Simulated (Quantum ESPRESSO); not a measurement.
## Convergence test for YNi2B2 (C2/c, 10 atoms in the cell)

```
CELL_PARAMETERS angstrom
      4.19043    -2.63717     0.00000
      4.19043     2.63717     0.00000
     -4.09173     0.00000     5.43977
ATOMIC_POSITIONS crystal
  Y  0.88130 0.11870 0.25000
  Y  0.11870 0.88130 0.75000
  Ni 0.53010 0.71958 0.20007
  Ni 0.46990 0.28042 0.79993
  Ni 0.28042 0.46990 0.29993
  Ni 0.71958 0.53010 0.70007
  B  0.84459 0.49729 0.02627
  B  0.15541 0.50271 0.97373
  B  0.50271 0.15541 0.47373
  B  0.49729 0.84459 0.52627
```

Method of the run: PBEsol, PSlibrary PAW (PBE) pseudopotentials (plane waves; Quantum ESPRESSO 7.5).

The starting cell comes from a database of computed structures (which also holds hypothetical and non-ambient phases and stackings), without a prior relaxation at this level. Spin polarisation is off. In the base run, with a pressure of about -3 GPa the cell is away from its equilibrium volume at this level.

Held fixed: ecutwfc = 50 Ry; ecutrho = 350 Ry; occupations = smearing; smearing = mp; degauss = 0.0147 Ry; input_dft = pbesol; conv_thr = 1e-10 Ry; mixing_beta = 0.3.

ΔF is the free energy per atom less that of the last row (automatic 6 6 4 1 1 1).

| K_POINTS | ΔF (meV/atom) | pressure (GPa) | largest force (eV/Å) | k-points | plane waves |
|---|---|---|---|---|---|
| automatic 1 1 1 1 1 1 | -31.7 | -1.83 | 0.761 | 1 | 4796 |
| automatic 2 2 1 1 1 1 | 58.7 | -2.82 | 0.408 | 2 | 4858 |
| automatic 2 2 2 1 1 1 | 27.3 | -2.98 | 0.240 | 3 | 4853 |
| automatic 3 3 2 1 1 1 | -3.5 | -2.87 | 0.149 | 6 | 4859 |
| automatic 3 3 3 1 1 1 | 5.2 | -2.77 | 0.130 | 10 | 4864 |
| automatic 4 4 3 1 1 1 | 2.6 | -3.01 | 0.081 | 16 | 4864 |
| automatic 4 4 4 1 1 1 | 3.6 | -3.04 | 0.043 | 20 | 4864 |
| automatic 6 6 4 1 1 1 | 0.00 | -3.08 | 0.073 | 42 | 4866 |

Largest force within 0.02 eV/Å of the last row: only the last setting itself: the one before it still differs by 0.029 eV/Å, so the series does not show convergence to this tolerance.
